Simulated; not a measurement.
Output of an unnamed-code run (abridged):

```
WARN dft: RAYON_NUM_THREADS=1 ignored (pool sized by the plan → 1); use --threads N
Pseudopotentials: kind: paw
Pseudopotential: Mg, paw, valence charge 10
Pseudopotential: O, paw, valence charge 6
Crystal: 2 atoms, lattice volume = 18.487 Å³
Basis set: ecut = 420 eV, 339 PW (Γ), exchange–correlation on 40×40×40 points (8 copies of the dense FFT grid, shifted against one another)
Bands: 12, of which v1, the nominal top of the filled ones, is band 8 counted from 1 (7 counted from 0)
Symmetry: 8 space group operations
Space group: I4mm (ITA 107), of the structure as read, at distance tolerance 2.6e-5 Å
k-points: 102 of 1000 (time reversal used)
Initial density: superposition of atomic densities (neutral atoms: chi_scale 0, normalization atom), corrected by the library's trained network
Initial wavefunctions: pseudopotential atomic-orbital guess
Eigensolver: davidson
Functional: x = pbe(κ = 0.804, μ = 0.2195149727645171), c = pbe(β = 0.06672455060314922)
SCF iter   1: F=—  HF=-2494.116190 eV  |F-HF|=—  |Δ(HF+E_count)|=         —  Δρ=5.97e-4  dr2=1.00e-5  ethr=1.77e-3  ⟨swp⟩=6.0  Hψ=7241  notcnv=0
all-band conjugate gradients solve this SCF's bands
preconditioner: auto → none
SCF iter   2: F=—  HF=-2494.116872 eV  |F-HF|=—  |Δ(HF+E_count)|=   6.82e-4  Δρ=4.50e-4  dr2=1.89e-5  ethr=6.26e-8  ⟨swp⟩=3.7  Hψ=3664  notcnv=0
SCF iter   3: F=—  HF=-2494.116890 eV  |F-HF|=—  |Δ(HF+E_count)|=   1.86e-5  Δρ=2.45e-4  dr2=4.92e-6  ethr=6.26e-8  ⟨swp⟩=2.9  Hψ=1946  notcnv=0
iter 4 did not close the SCF: its close was put off for the readings that it lacked (scf_convergence_deferred on its scf_iter line)
SCF iter   4: F=-2494.116906 eV  HF=-2494.116906 eV  |F-HF|=9.47e-9  |Δ(HF+E_count)|=   1.59e-5  Δρ=3.21e-5  dr2=6.95e-8  ethr=3.07e-8  ⟨swp⟩=2.3  Hψ=1892  notcnv=0
iter 5 did not close the SCF: its close was put off for the readings that it lacked (scf_convergence_deferred on its scf_iter line)
SCF iter   5: F=-2494.116906 eV  HF=-2494.116906 eV  |F-HF|=8.85e-9  |Δ(HF+E_count)|=   3.41e-8  Δρ=8.80e-6  dr2=8.27e-9  ethr=4.35e-10  ⟨swp⟩=2.0  Hψ=1942  notcnv=0
SCF iter   6: F=-2494.116906 eV  HF=-2494.116906 eV  |F-HF|=1.04e-9  |Δ(HF+E_count)|=   3.37e-9  Δρ=2.90e-6  dr2=7.87e-10  ethr=5.17e-11  ⟨swp⟩=1.7  Hψ=3755  notcnv=0
SCF 1 converged in 6 iterations: F = -2494.116906 eV  dr2 = 7.87e-10
SCF converged after 6 iterations
Free energy (F): -2494.116906 eV
Harris-Foulkes:  -2494.116906 eV  (|F-HF|=1.04e-9)
Internal energy: -2494.116906 eV  (E = F + TS)
E sigma→0 (E₀):  -2494.116906 eV
Fermi energy:    10.697963 eV
--- Per-component energies (eV) ---
  E_band       = -290.320925
  E_kinetic    = 256.185436
  E_local      = -1596.321800  (includes V_loc(G=0)·N_el)
  E_nonlocal   = 142.841563
  E_hartree    = 552.266903
  E_xc         = -105.395998
  E_vxc        = -135.075975  (∫ρ·V_xc dr)
  E_paw        = -450.060812  (= ΣΔE_a)
  E_vpaw       = -62.485618  (= ΣTr[D̂ρ^β])
  E_aug_tail   = 0.002514  (compensation charges beyond the density's cutoff)
  E_ewald      = -1293.634713
  E_smearing   = -0.000000  (= −TS)
  E_closure    = -0.000000  (closes the sum)
  Σ components = -2494.116906   (vs F -2494.116906, Δ=0.00e0)
--- Forces (eV/Å), atoms counted from 1 ---
  atom   1  Mg    -0.00000000     0.00000000    -0.29166829
  atom   2  O      0.00000000     0.00000000     0.29166966
  max |Σ_I F_I| component: 1.37e-6 eV/Å
--- Stress (GPa, compression-positive) ---
        6.414494       0.000000       0.000000
        0.000000       6.414494       0.000000
        0.000000       0.000000       7.359912
  P = ⅓ Tr σ = 6.7296 GPa (67.296 kbar)
  The stress holds the Pulay correction. Without it, at fixed plane waves, as pw.x and ABINIT print it: P = 6.1181 GPa
--- Band table (eV; the first three rows and the last of 102) ---
  k-point 0: bands = ["-63.9914", "-30.7111", "-30.7111", "-30.7111", "-9.0410", "8.2600", "8.2633", "8.2633", "13.1081", "24.1521", "24.1580", "24.1580"]
  k-point 1: bands = ["-63.9906", "-30.7198", "-30.7119", "-30.7119", "-8.9298", "7.6106", "8.1941", "8.1953", "13.7341", "22.8919", "24.3970", "24.3995"]
  k-point 2: bands = ["-63.9883", "-30.7426", "-30.7142", "-30.7142", "-8.6246", "6.2837", "8.0211", "8.0223", "14.9290", "21.3766", "24.8883", "24.8923"]
  k-point 101: bands = ["-63.9793", "-30.7876", "-30.7411", "-30.7411", "-7.4748", "4.1763", "6.9127", "6.9127", "17.4265", "18.3516", "21.4888", "27.4229"]
```

The structure:

```xyz
2
Lattice="0.0000 2.0987 2.0987 2.0987 0.0000 2.0987 2.0987 2.0987 0.0000" Properties=species:S:1:pos:R:3 pbc="T T T"
Mg     0.0000     0.0000     0.0500
O      2.0987     2.0987     2.0987
```

Q: What input produced this log?

A: Other spellings and defaults could give the same log, and not every line can be read from it. The input that was run (DFT, PBE, plane waves, default PAW files):

Unnamed-code input:
```yaml
crystal:
  lattice:
    - [0.00000000, 2.09868500, 2.09868500]
    - [2.09868500, 0.00000000, 2.09868500]
    - [2.09868500, 2.09868500, 0.00000000]
  atoms:
    - { symbol: Mg, position_ang: [0.00000000, 0.00000000, 0.04999907] }
    - { symbol: O, position_ang: [2.09868500, 2.09868500, 2.09868500] }
basis:
  ecutwfc: 420.0 eV
kpoints:
  mp_grid: { grid: [10, 10, 10] }
hamiltonian:
  xc: pbe
  pseudopotentials: { kind: paw }
scf:
  occupations: { method: fermi_dirac, width: 0.02 eV }
output:
  forces: true
  eigenvalues: true
  stress: true
```

The starting cell has typed, rounded lattice constants, without a prior relaxation at this level. Its lattice was rescaled by up to half a per cent. One atom was moved a little off its site on purpose. With a pressure of about 7 GPa the cell is away from its equilibrium volume at this level. The unnamed code's pressure includes its estimate of the finite-basis (Pulay) stress. Without the estimate this run gives 6.12 GPa.

The unnamed code is a first-principles code.
